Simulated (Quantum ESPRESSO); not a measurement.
Quantum ESPRESSO run on Si3NiMo12 (Pmmm, 16 atoms in the cell): self-consistent single point

Method of the run: PBEsol, GBRV 1.5 ultrasoft (PBESOL) pseudopotentials (plane waves; Quantum ESPRESSO 7.5).

Input:

```fortran
&CONTROL
 calculation = 'scf',
 outdir = './out',
 pseudo_dir = './',
 tprnfor = .true.,
 tstress = .true.,
/
&SYSTEM
 ibrav = 0,
 nat = 16,
 ntyp = 3,
 ecutwfc = 50,
 ecutrho = 400,
 occupations = 'smearing',
 smearing = 'mp',
 degauss = 0.0036749,
/
&ELECTRONS
 conv_thr = 1.0e-11,
/
ATOMIC_SPECIES
Si    28.0850  si_pbesol_v1.uspp.F.UPF
Ni    58.6934  ni_pbesol_v1.4.uspp.F.UPF
Mo    95.9500  mo_pbesol_v1.uspp.F.UPF
ATOMIC_POSITIONS {angstrom}
Si    2.46172000    2.46228000    0.00000000
Si    0.00000000    0.00000000    2.46384355
Si    0.00000000    0.00000000    7.39113645
Ni    2.46172000    2.46228000    4.92749000
Mo    2.46172000    0.00000000    6.16310739
Mo    2.46172000    0.00000000    3.69187261
Mo    2.46172000    0.00000000    1.22635371
Mo    2.46172000    0.00000000    8.62862629
Mo    3.69395856    2.46228000    2.46877104
Mo    1.22948144    2.46228000    7.38620896
Mo    1.22948144    2.46228000    2.46877104
Mo    3.69395856    2.46228000    7.38620896
Mo    0.00000000    3.69420793    4.92749000
Mo    0.00000000    1.23035207    4.92749000
Mo    0.00000000    3.68972658    0.00000000
Mo    0.00000000    1.23483342    0.00000000
K_POINTS {automatic}
4 4 2  0 0 0
CELL_PARAMETERS {angstrom}
   4.92344000     0.00000000     0.00000000
   0.00000000     4.92456000     0.00000000
   0.00000000     0.00000000     9.85498000
```

The program printed (abridged):

```
     Message from routine setup:
     using ibrav=0 with symmetry is DISCOURAGED, use correct ibrav instead
     G-vector sticks info
     --------------------
     sticks:   dense  smooth     PW     G-vecs:    dense   smooth      PW
     Sum        2757    1369    401               217939    76963   11845

     bravais-lattice index     =            0
     lattice parameter (alat)  =       9.3040  a.u.
     unit-cell volume          =    1612.4581 (a.u.)^3
     number of atoms/cell      =           16
     number of atomic types    =            3
     number of electrons       =       198.00
     number of Kohn-Sham states=          119
     kinetic-energy cutoff     =      50.0000  Ry
     charge density cutoff     =     400.0000  Ry
     scf convergence threshold =      1.0E-11
     mixing beta               =       0.7000
     number of iterations used =            8  plain     mixing
     Exchange-correlation= SLA  PW   PSX  PSC
                           (   1   4  10   8   0   0   0)

     crystal axes: (cart. coord. in units of alat)
               a(1) = (   1.000000   0.000000   0.000000 )
               a(2) = (   0.000000   1.000227   0.000000 )
               a(3) = (   0.000000   0.000000   2.001645 )

     reciprocal axes: (cart. coord. in units 2 pi/alat)
               b(1) = (  1.000000  0.000000  0.000000 )
               b(2) = (  0.000000  0.999773  0.000000 )
               b(3) = (  0.000000  0.000000  0.499589 )

     ./si_pbesol_v1.uspp.F.UPF
     Pseudo is Ultrasoft + core correction, Zval =  4.0
     Using radial grid of  899 points,  6 beta functions with:
     Q(r) pseudized with  8 coefficients,  rinner =    0.900   0.900   0.900
                                                       0.900   0.900

     ./ni_pbesol_v1.4.uspp.F.UPF
     Pseudo is Ultrasoft + core correction, Zval = 18.0
     Using radial grid of  865 points,  6 beta functions with:
   [... lines left out ...]
         9        Mo     tau(   9) = (   0.7502800   0.5001137   0.5014321  )
        10        Mo     tau(  10) = (   0.2497200   0.5001137   1.5002131  )
        11        Mo     tau(  11) = (   0.2497200   0.5001137   0.5014321  )
        12        Mo     tau(  12) = (   0.7502800   0.5001137   1.5002131  )
        13        Mo     tau(  13) = (   0.0000000   0.7503306   1.0008226  )
        14        Mo     tau(  14) = (   0.0000000   0.2498968   1.0008226  )
        15        Mo     tau(  15) = (   0.0000000   0.7494204   0.0000000  )
        16        Mo     tau(  16) = (   0.0000000   0.2508070   0.0000000  )

     number of k points=    18  Methfessel-Paxton smearing, width (Ry)=  0.0037
                       cart. coord. in units 2pi/alat
        k(    1) = (   0.0000000   0.0000000   0.0000000), wk =   0.0625000
        k(    2) = (   0.0000000   0.0000000  -0.2497945), wk =   0.0625000
        k(    3) = (   0.0000000   0.2499431   0.0000000), wk =   0.1250000
   [... 15 lines left out ...]

     Dense  grid:   217939 G-vectors     FFT dimensions: (  60,  60, 120)

     Smooth grid:    76963 G-vectors     FFT dimensions: (  45,  45,  90)

     Initial potential from superposition of free atoms

     starting charge     195.9865, renormalised to     198.0000
     Self-consistent Calculation

     iteration #  1     ecut=    50.00 Ry     beta= 0.70
     Davidson diagonalization with overlap
     ethr =  1.00E-02,  avg # of iterations =  2.0

     negative rho (up, down):  4.589E-03 0.000E+00

     total energy              =   -1894.76753208 Ry
     estimated scf accuracy    <     175.45468763 Ry

     iteration #  2     ecut=    50.00 Ry     beta= 0.70
     Davidson diagonalization with overlap
     c_bands:  1 eigenvalues not converged
     ethr =  1.00E-02,  avg # of iterations = 16.2

     negative rho (up, down):  6.583E-04 0.000E+00

     total energy              =   -1785.29029910 Ry
     estimated scf accuracy    <    5575.22552691 Ry

     iteration #  3     ecut=    50.00 Ry     beta= 0.70
     Davidson diagonalization with overlap
     ethr =  1.00E-02,  avg # of iterations =  8.3

     negative rho (up, down):  2.730E-04 0.000E+00

     total energy              =   -2044.09278510 Ry
     estimated scf accuracy    <     413.32390197 Ry

   [... 28 blocks of this kind left out ...]

     iteration # 32     ecut=    50.00 Ry     beta= 0.70
     Davidson diagonalization with overlap
     ethr =  1.00E-13,  avg # of iterations =  1.5

     total energy              =   -2044.13461642 Ry
     estimated scf accuracy    <          4.6E-11 Ry

     iteration # 33     ecut=    50.00 Ry     beta= 0.70
     Davidson diagonalization with overlap
     ethr =  1.00E-13,  avg # of iterations =  1.0
     End of self-consistent calculation

          k = 0.0000 0.0000 0.0000 (  9629 PWs)   bands (ev):

   -83.6425 -44.2174 -44.2100 -44.1020 -41.8110 -41.7358 -41.7355 -41.7136
   -41.6903 -41.5788 -41.5558 -41.4015 -41.3937 -41.3848 -41.3847 -41.3702
   -16.9904 -16.9777 -16.9343 -16.9332 -16.7929 -16.0822 -16.0356 -16.0251
   -16.0238 -15.9753 -15.8834 -15.8793 -15.7786 -15.7448 -15.7002 -15.6534
   -15.5807 -15.5768 -15.5755 -15.5750 -15.5351 -15.5133 -15.5125 -15.4981
   -15.4902 -15.4766 -15.4306 -15.4248 -15.4022 -15.3974 -15.3860 -14.7323
   -14.7165 -14.7120 -14.7084 -14.7068   9.2100  10.1186  10.4217  13.2665
    13.7451  13.8053  14.2392  14.2504  14.3124  14.5895  14.5904  14.7028
    14.8113  14.8196  14.8731  15.0991  15.3770  15.4821  15.6025  15.6683
    15.7355  16.3028  16.5224  16.5278  16.5723  16.5883  16.6506  16.7601
    16.8214  16.8929  17.1254  17.1382  17.1584  17.2125  17.2435  17.5548
    17.6495  17.7560  17.8387  17.9737  18.0725  18.1119  18.4947  18.5841
    18.6367  19.7346  19.8046  20.3779  20.5404  20.6652  20.6756  20.7106
    20.9167  20.9348  21.2607  21.3058  21.5950  21.6067  21.7439  21.7570
    21.9954  22.0260  22.0277  22.0796  22.1438  22.1737  22.2615

          k = 0.0000 0.0000-0.2498 (  9634 PWs)   bands (ev):

   -83.6425 -44.2174 -44.2100 -44.1020 -41.7962 -41.7661 -41.7124 -41.7006
   -41.6961 -41.6452 -41.4767 -41.4213 -41.4015 -41.3848 -41.3847 -41.3702
   -16.9684 -16.9650 -16.9157 -16.8964 -16.6577 -16.5500 -16.0805 -16.0363
   -16.0215 -15.9773 -15.9579 -15.9308 -15.6816 -15.6649 -15.6460 -15.6101
   -15.5939 -15.5834 -15.5735 -15.5355 -15.5149 -15.5064 -15.4705 -15.4625
   -15.4587 -15.4499 -15.4284 -15.4208 -15.4013 -15.3966 -15.1006 -15.0612
   -14.7164 -14.7121 -14.7076 -14.7076   9.3779   9.8126  10.4882  13.1483
    14.0072  14.1308  14.3221  14.3372  14.3769  14.4792  14.5539  14.6778
    14.7895  14.7897  15.1062  15.3647  15.4919  15.5111  15.6484  15.7652
    15.8833  15.9058  16.0210  16.0244  16.1993  16.4388  16.4947  16.6281
    16.6490  16.8293  16.8467  16.9928  16.9944  17.2547  17.2604  17.5782
   [... lines left out ...]
     the Fermi energy is    19.3336 ev
!    total energy              =   -2044.13461642 Ry
   [... lines left out ...]
     atom    4 type  2   force =     0.00000000    0.00000000    0.00000000
     atom    5 type  3   force =     0.00000000    0.00000000    0.00491804
     atom    6 type  3   force =     0.00000000    0.00000000   -0.00491804
     atom    7 type  3   force =     0.00000000    0.00000000   -0.00246116
     atom    8 type  3   force =     0.00000000    0.00000000    0.00246116
     atom    9 type  3   force =     0.00196624    0.00000000    0.00497016
     atom   10 type  3   force =    -0.00196624    0.00000000   -0.00497016
     atom   11 type  3   force =    -0.00196624    0.00000000    0.00497016
     atom   12 type  3   force =     0.00196624    0.00000000   -0.00497016
     atom   13 type  3   force =     0.00000000   -0.00046589    0.00000000
     atom   14 type  3   force =     0.00000000    0.00046589    0.00000000
     atom   15 type  3   force =     0.00000000    0.00091346    0.00000000
     atom   16 type  3   force =     0.00000000   -0.00091346    0.00000000

     Total force =     0.013386     Total SCF correction =     0.000004

          total   stress  (Ry/bohr**3)                   (kbar)     P=     -105.99
  -0.00072802   0.00000000   0.00000000         -107.10        0.00        0.00
   0.00000000  -0.00071762   0.00000000            0.00     -105.57        0.00
   0.00000000   0.00000000  -0.00071591            0.00        0.00     -105.31

   JOB DONE.
```

The run converged in 33 iterations.

The starting cell comes from a database of computed structures (which also holds hypothetical and non-ambient phases and stackings), without a prior relaxation at this level. Spin polarisation is off. With a pressure of about -11 GPa the cell is away from its equilibrium volume at this level.

Cost on one core of a shared machine: roughly 30 min.
